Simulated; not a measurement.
```yaml
crystal:
  lattice:
    - [13.07479, 0.00001, 0.00027]
    - [-6.53739, 11.31973, 0.00294]
    - [0.00020, -2.51277, 10.06429]
  atoms:
    - { symbol: Bi, position: [0.13279, 0.27336, 0.19721] }
    - { symbol: Bi, position: [0.13277, 0.59165, 0.19611] }
    - { symbol: Bi, position: [0.12891, 0.93164, 0.20413] }
    - { symbol: Bi, position: [0.46720, 0.26796, 0.20200] }
    - { symbol: Bi, position: [0.46207, 0.59818, 0.20390] }
    - { symbol: Bi, position: [0.46657, 0.93286, 0.20140] }
    - { symbol: Bi, position: [0.80506, 0.26840, 0.19459] }
    - { symbol: Bi, position: [0.80239, 0.60534, 0.20447] }
    - { symbol: Bi, position: [0.80269, 0.93156, 0.20413] }
    - { symbol: Bi, position: [0.19478, 0.39731, 0.80309] }
    - { symbol: Bi, position: [0.19918, 0.73347, 0.79791] }
    - { symbol: Bi, position: [0.19964, 0.06617, 0.79856] }
    - { symbol: Bi, position: [0.53222, 0.39990, 0.79772] }
    - { symbol: Bi, position: [0.53408, 0.73350, 0.79809] }
    - { symbol: Bi, position: [0.53250, 0.06545, 0.80011] }
    - { symbol: Bi, position: [0.87149, 0.39944, 0.80510] }
    - { symbol: Bi, position: [0.86733, 0.73451, 0.80242] }
    - { symbol: Bi, position: [0.87032, 0.07321, 0.80642] }
    - { symbol: Te, position: [0.00236, 0.00360, 0.00353] }
    - { symbol: Se, position: [0.00034, 0.33353, 0.99993] }
    - { symbol: Te, position: [0.00172, 0.66631, 0.00311] }
    - { symbol: Te, position: [0.33079, 0.99957, 0.00362] }
    - { symbol: Te, position: [0.33404, 0.33327, 0.99967] }
    - { symbol: Te, position: [0.33385, 0.66685, 0.99852] }
    - { symbol: Te, position: [0.66782, 0.99850, 0.00344] }
    - { symbol: Te, position: [0.66772, 0.33695, 0.00188] }
    - { symbol: Te, position: [0.66327, 0.66521, 0.00323] }
    - { symbol: Te, position: [0.06747, 0.13701, 0.62630] }
    - { symbol: Te, position: [0.07120, 0.47302, 0.62603] }
    - { symbol: Te, position: [0.06688, 0.80616, 0.62593] }
    - { symbol: Te, position: [0.40332, 0.13823, 0.62532] }
    - { symbol: Te, position: [0.39724, 0.47199, 0.62836] }
    - { symbol: Te, position: [0.40226, 0.80466, 0.62553] }
    - { symbol: Te, position: [0.73679, 0.13987, 0.62939] }
    - { symbol: Te, position: [0.74073, 0.47305, 0.63202] }
    - { symbol: Te, position: [0.74256, 0.81294, 0.63089] }
    - { symbol: Se, position: [0.25999, 0.52240, 0.35311] }
    - { symbol: Te, position: [0.25986, 0.85334, 0.37020] }
    - { symbol: Te, position: [0.26016, 0.19624, 0.37062] }
    - { symbol: Te, position: [0.59717, 0.52894, 0.37668] }
    - { symbol: Te, position: [0.59697, 0.85999, 0.37488] }
    - { symbol: Te, position: [0.60215, 0.19580, 0.36945] }
    - { symbol: Te, position: [0.93181, 0.52715, 0.37262] }
    - { symbol: Se, position: [0.92824, 0.85649, 0.35550] }
    - { symbol: Te, position: [0.93129, 0.19502, 0.37288] }
```

The mixing enthalpy is taken against the end members in the tetradymite type, relaxed in the same cell and mesh.

All values below come from PBE+D3(BJ) (plane waves to 420 eV, PAW). No spin–orbit coupling; with elements this heavy it can move edges by tenths of an eV. Its k-point mesh 2×2×3, Fermi–Dirac width 0.01 eV.

### Question
Give the composition and order of this alloy cell, and its volume, bond lengths, mixing enthalpy and gap.

### Answer
A 45-atom cell of Bi2(Te,Se)3 started in the tetradymite structure, site fractions Te 0.889, Se 0.111, short-range order -0.12 in the first shell of the mixed sites (0 is random, a negative value favours unlike neighbours), space group P1 at the end.
| Quantity | Result |
|---|---|
| volume per atom | 33.10 Å³ |
| Bi–Te bonds | 3.149 Å on average, from 3.051 to 3.273 (96) |
| Bi–Se bonds | 3.017 Å on average, from 2.891 to 3.150 (12) |
| mixing enthalpy per site of the mixed sublattice | 7 meV |
| departure of the mean lattice parameter from Vegard's line | under 0.15 %, inside the noise of the relaxations |
| PBE gap over the mesh and listed points off it | 0.26 eV |
